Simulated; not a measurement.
Start of a relaxation of a zigzag WS2 nanoribbon, N = 4, bare edges:

```yaml
crystal:
  lattice:
    - [20.50000, 0.00000, 0.00000]
    - [0.00000, 14.50000, 0.00000]
    - [0.00000, 0.00000, 3.18000]
  atoms:
    - { symbol: S, position: [0.27610, 0.39264, 0.00000], spin: -0.4 }
    - { symbol: S, position: [0.27610, 0.60736, 0.00000], spin: -0.4 }
    - { symbol: W, position: [0.32088, 0.50000, 0.50000], spin: -0.4 }
    - { symbol: S, position: [0.41044, 0.39264, 0.50000] }
    - { symbol: S, position: [0.41044, 0.60736, 0.50000] }
    - { symbol: W, position: [0.45522, 0.50000, 0.00000] }
    - { symbol: S, position: [0.54478, 0.39264, 0.00000] }
    - { symbol: S, position: [0.54478, 0.60736, 0.00000] }
    - { symbol: W, position: [0.58956, 0.50000, 0.50000] }
    - { symbol: S, position: [0.67912, 0.39264, 0.50000], spin: 0.4 }
    - { symbol: S, position: [0.67912, 0.60736, 0.50000], spin: 0.4 }
    - { symbol: W, position: [0.72390, 0.50000, 0.00000], spin: 0.4 }
```

Method: PBE (plane waves to 420 eV, PAW). Mesh 1×1×20. Collinear spin, started with opposed moments. Isolated but for its images some 11 Å away. An idealised model, cut from the flat sheet. Values not marked SOC lack spin–orbit coupling. Fermi–Dirac width 0.05 eV. The two edges differ, and the field of the images 11 Å away isn't corrected. Atoms and the period are free.

Question: What does it relax into, and how much energy is released?

Answer: The free energy falls by 0.257 eV a period. The starting moments aren't kept: the ribbon ends with a net moment of 0.65 μB a period, with the largest site moment (0.40 μB) on the outermost W of the W edge.

```yaml
crystal:
  lattice:
    - [20.50000, 0.00000, 0.00000]
    - [0.00000, 14.50000, 0.00000]
    - [0.00000, 0.00000, 3.13612]
  atoms:
    - { symbol: S, position: [0.27177, 0.39656, 0.00000] }
    - { symbol: S, position: [0.27177, 0.60344, 0.00000] }
    - { symbol: W, position: [0.32058, 0.50000, 0.50000] }
    - { symbol: S, position: [0.41046, 0.39122, 0.50000] }
    - { symbol: S, position: [0.41046, 0.60878, 0.50000] }
    - { symbol: W, position: [0.45612, 0.50000, 0.00000] }
    - { symbol: S, position: [0.54620, 0.39178, 0.00000] }
    - { symbol: S, position: [0.54620, 0.60822, 0.00000] }
    - { symbol: W, position: [0.59273, 0.50000, 0.50000] }
    - { symbol: S, position: [0.68363, 0.38659, 0.50000] }
    - { symbol: S, position: [0.68363, 0.61341, 0.50000] }
    - { symbol: W, position: [0.71691, 0.50000, 0.00000] }
```
